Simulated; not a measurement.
A self-consistent single point of SnTe in a hypothetical zinc-blende structure (F-43m, 2 atoms in the cell; the real compound has the rock-salt structure at ambient conditions) with the unnamed code.

Method: PBEsol with spin-orbit coupling, PAW files made with PBE (plane waves; the unnamed code).

```
CELL_PARAMETERS angstrom
      0.00000     3.61115     3.61115
      3.61115     0.00000     3.61115
      3.61115     3.61115     0.00000
ATOMIC_POSITIONS crystal
  Sn 0.00000 0.00000 0.00000
  Te 0.75000 0.75000 0.75000
```

Reference input (self-consistent single point, DFT, PBEsol, plane waves, PAW files made with PBE): kpoints.mp_grid.grid = 7 7 7; hamiltonian.xc = pbesol; hamiltonian.pseudopotentials = {kind: paw} (the program's default PAW files); scf.occupations.method = fermi_dirac; scf.occupations.width = 0.1 eV. This run's input differs from it in these lines:

Unnamed-code input:
```diff
@@ -13,3 +13,6 @@
   xc: pbesol
-  pseudopotentials: { paw: { folder: ./paw }, kind: paw }
+  pseudopotentials: { paw: { folder: ./paw }, kind: paw_fr }
+magnetization:
+  noncollinear: true
+  spin_orbit: true
 scf:
```

Log, with long lists cut:

```
SCF iter   1: F=—  HF=-12856.077666 eV  |F-HF|=—  |Δ(HF+E_count)|=         —  Δρ=1.13e-2  dr2=2.26e-1  dr2_m=0.00e0 (ungated)  ethr=3.10e-3  |M|=0.00e0 ∫|m|=0.00e0 μB  |m|>n=0.0e0 m-floor=0.0e0 τ_xc=0.0e0  β_m=0.30  ⟨swp⟩=11.2  Hψ=4717  notcnv=0  defer=2
all-band conjugate gradients solve this SCF's bands
preconditioner: auto → none
   [... lines left out ...]
SCF iter   6: F=—  HF=-12856.030905 eV  |F-HF|=—  |Δ(HF+E_count)|=   1.27e-5  Δρ=1.99e-5  dr2=3.62e-7  dr2_m=0.00e0 (ungated)  ethr=2.22e-8  |M|=0.00e0 ∫|m|=0.00e0 μB  |m|>n=0.0e0 m-floor=0.0e0 τ_xc=0.0e0  β_m=0.69  ⟨swp⟩=2.0  Hψ=1173  notcnv=0  defer=8
SCF iter   7: F=-12856.030906 eV  HF=-12856.030906 eV  |F-HF|=9.81e-9  |Δ(HF+E_count)|=   1.55e-7  Δρ=2.63e-6  dr2=6.66e-9  dr2_m=0.00e0 (ungated)  ethr=3.33e-10  |M|=0.00e0 ∫|m|=0.00e0 μB  |m|>n=0.0e0 m-floor=0.0e0 τ_xc=0.0e0  ⟨swp⟩=9.9  Hψ=3655  notcnv=0
SCF 1 converged in 7 iterations: F = -12856.030906 eV  dr2 = 6.66e-9
Magnetization: |M| = 0.0000 μB,  M = (+0.0000, +0.0000, +0.0000) μB
Absolute magnetization: 0.0000 μB (∫|m|)
  site 0: m = (+0.0000, +0.0000, +0.0000) μB, |m| = 0.0000 μB  (R = 1.29 Å)
  site 1: m = (+0.0000, +0.0000, +0.0000) μB, |m| = 0.0000 μB  (R = 1.29 Å)
Free energy (F): -12856.030906 eV
Internal energy: -12856.016271 eV  (E = F + TS)
E sigma→0 (E₀):  -12856.023588 eV
Entropy (-TS):   -0.014635 eV (-7.317 meV/atom)
Fermi energy:    4.930940 eV
--- Forces (eV/Å), atoms counted from 1 ---
  atom   1  Sn     0.00000000    -0.00000000    -0.00000000
  atom   2  Te    -0.00000000     0.00000000    -0.00000000
--- Stress (GPa, compression-positive) ---
       -1.423609       0.000000      -0.000000
       -0.000000      -1.423609       0.000000
       -0.000000       0.000000      -1.423609
  P = ⅓ Tr σ = -1.4236 GPa (-14.236 kbar)
  The stress holds the Pulay correction. Without it, at fixed plane waves, as pw.x and ABINIT print it: P = -1.4413 GPa
```

The run converged in 7 iterations. Against the reference run the pressure moves little (-1.43 to -1.42 GPa).

The starting cell comes from a database of computed structures (which also holds hypothetical and non-ambient phases and stackings), without a prior relaxation at this level. The unnamed code's pressure includes its estimate of the finite-basis (Pulay) stress. A gap is left out here, as mesh or smearing make it unsure.
